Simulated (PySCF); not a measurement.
PySCF 2.14.0, HF/cc-pvdz, df: Fc1ccsc1-c1ccc2cc(-c3cc4sccc4s3)ccc2c1, 35 atoms. The geometry is a generated start, not checked to be a minimum at this level.

```json
{
 "task": "energy",
 "method": "hf",
 "basis": "cc-pvdz",
 "two_electron_scheme": "density fitting",
 "mf.init_guess": "minao (default)",
 "mf.DIIS": "CDIIS (default)",
 "mf.diis_space": "8 (default)",
 "mf.conv_tol": "1e-09 (default)",
 "basis_functions": "403"
}
```

On 4 threads, 1 BLAS thread. Build: conda-forge: OpenMP (GNU), OpenBLAS with its own threads, libcint, Libxc. One run each, on a shared machine, so no times are given.

Values of mol.max_memory tried: 8000 MB, 4000 MB, 2000 MB, 1000 MB, 500 MB, 300 MB, 200 MB.

Problem. What happens as the memory setting falls?

Solution. It runs down to 200 MB, the lowest tried, with the same result. At 8000 MB: fitted integrals in memory. From 1000 MB down: fitted integrals in a file.

```json
[
 {"mol.max_memory": "8000 MB", "path": "fitted integrals in memory", "peak memory": "2.7 GiB"},
 {"mol.max_memory": "4000 MB", "path": "fitted integrals in memory", "peak memory": "2.2 GiB"},
 {"mol.max_memory": "2000 MB", "path": "fitted integrals in memory", "peak memory": "1.6 GiB"},
 {"mol.max_memory": "1000 MB", "path": "fitted integrals in a file", "peak memory": "0.58 GiB"},
 {"mol.max_memory": "500 MB", "path": "fitted integrals in a file", "peak memory": "0.36 GiB"},
 {"mol.max_memory": "300 MB", "path": "fitted integrals in a file", "peak memory": "0.27 GiB"},
 {"mol.max_memory": "200 MB", "path": "fitted integrals in a file", "peak memory": "0.24 GiB"}
]
```

Peak memory is the kernel's count for the largest process, libraries included and scratch files not. The peak passes the setting at 200 MB: it is no hard cap.
